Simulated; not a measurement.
# How far PBE and r2SCAN part for Ge

Start from Ge (space group P6_3/mmc, No. 194; a = 4.061 Å, c = 6.691 Å; a cell from a computed database, its experimental status unchecked).

(Cell as relaxed with PBE.)

Levels (PAW, earlier PAW set): PBE (420 eV, no spin-orbit coupling); r2SCAN (500 eV, no spin-orbit coupling).

Each level relaxes its own structure.

| quantity | PBE | r2SCAN |
|---|---|---|
| volume per atom | 23.89 Å³ | (withheld) |
| lattice parameter a | 4.061 Å | (withheld) |
| lattice parameter c | 6.691 Å | (withheld) |
| band gap | zero | (withheld) |

Q: Predict the r2SCAN column.

A: 
- volume per atom, r2SCAN: 22.80 Å³
- lattice parameter a, r2SCAN: 3.995 Å
- lattice parameter c, r2SCAN: 6.599 Å
- band gap, r2SCAN: 0.10 eV

PBE's volume per atom lies 1.09 Å³ above r2SCAN's (4.8 %); PBE's lattice parameter a lies 0.066 Å above r2SCAN's (1.6 %); PBE's lattice parameter c lies 0.092 Å above r2SCAN's (1.4 %); they disagree on the band gap. Neither level is exact; r2SCAN is the comparison here, not a measurement.

No phonon test of stability was made. This is not the structure that Ge has at room temperature and ambient pressure. A zero or small gap of Ge can be the functional's error rather than a property of the material.
